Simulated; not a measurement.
(SrTe)10/(NaI)6 rock salt (110) superlattice on NaI

A (110) superlattice of 10 layers of SrTe and 6 of NaI (both in the rock salt type), in-plane lattice that of NaI; the cell holds Sr10Te10Na6I6.

Method: PBE (plane waves to 420 eV, PAW). Scalar-relativistic, without spin–orbit coupling; with elements this heavy it can move edges by tenths of an eV. Its k-point mesh 5×4×1, Fermi–Dirac width 0.01 eV.

```
Item                                                                                                                                                                                   Value
-----------------------------------------------------------------------  -------------------------------------------------------------------------------------------------------------------
period                                                                                                                                                                               38.17 Å
in-plane lattice vector                                                                                                                                                              4.617 Å
strain of bulk SrTe held on this lattice, in plane and along the normal                                                                                                -2.83 %, then +1.98 %
PBE gap of the superlattice over the mesh and listed points off it                                                                                                                   1.70 eV
band offsets                                                             not given, since the middle of a layer isn't like its bulk (the averaged potential bends, or planes rumple or pair)
```

```xyz
32
Lattice="4.6174 0.0000 0.0000 0.0000 6.5300 0.0000 0.0000 0.0000 38.1701" Properties=species:S:1:pos:R:3 pbc="T T T"
Sr     0.0000     0.0000     0.1116
Te     0.0000     3.2650     0.0090
Sr     2.3087     3.2650     2.4047
Te     2.3087     0.0000     2.4595
Sr     0.0000     0.0000     4.8919
Te     0.0000     3.2650     4.8629
Sr     2.3087     3.2650     7.2828
Te     2.3087     0.0000     7.2998
Sr     0.0000     0.0000     9.7247
Te     0.0000     3.2650     9.7126
Sr     2.3087     3.2650    12.1323
Te     2.3087     0.0000    12.1444
Sr     0.0000     0.0000    14.5742
Te     0.0000     3.2650    14.5572
Sr     2.3087     3.2650    16.9651
Te     2.3087     0.0000    16.9941
Sr     0.0000     0.0000    19.4523
Te     0.0000     3.2650    19.3975
Sr     2.3087     3.2650    21.7454
Te     2.3087     0.0000    21.8480
Na     0.0000     0.0000    24.0408
I      0.0000     3.2650    24.2730
Na     2.3087     3.2650    26.6468
I      2.3087     0.0000    26.5185
Na     0.0000     0.0000    28.7957
I      0.0000     3.2650    28.8902
Na     2.3087     3.2650    31.2314
I      2.3087     0.0000    31.1369
Na     0.0000     0.0000    33.3803
I      0.0000     3.2650    33.5086
Na     2.3087     3.2650    35.9862
I      2.3087     0.0000    35.7541
```
